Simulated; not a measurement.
Take Te (space group P3_121, No. 152; a = 4.3166 Å, c = 5.9549 Å; made of chains) as the base.

All numbers come from PBEsol, PAW, 420 eV (without spin-orbit coupling).

One change was made to it. Results:

```json
[
 {"quantity": "shortest interatomic distance", "base": "2.908 Å", "after": "3.032 Å"},
 {"quantity": "density", "base": "6.62 g/cm³", "after": "7.08 g/cm³"},
 {"quantity": "band gap", "base": "0.009 eV", "after": "zero"}
]
```

### Question
What was done to the base?
A) Te → Pd
B) Te → Ge
C) Te → W
D) Te → Sn

### Answer
D, Te → Sn. For comparison, the shortest interatomic distance in the other runs: Te → W gives 2.718 Å; Te → Pd gives 2.741 Å; Te → Ge gives 2.668 Å.

With Te present, leaving out spin-orbit coupling can change the band edges. No phonon test of stability was made. As relaxed here, Sn, W and Ge are hypothetical phases, not in the database extracts checked. The final runs are not spin-polarised. Sn (to R-3m), W (to R-3m), Pd (to Fm-3m) and Ge (to Pm-3m) changed shape or symmetry markedly on relaxing and no longer have the parent's chain structure. No dispersion term is included in the PBEsol runs. A zero or small gap of Te can be the functional's error rather than a property of the material.
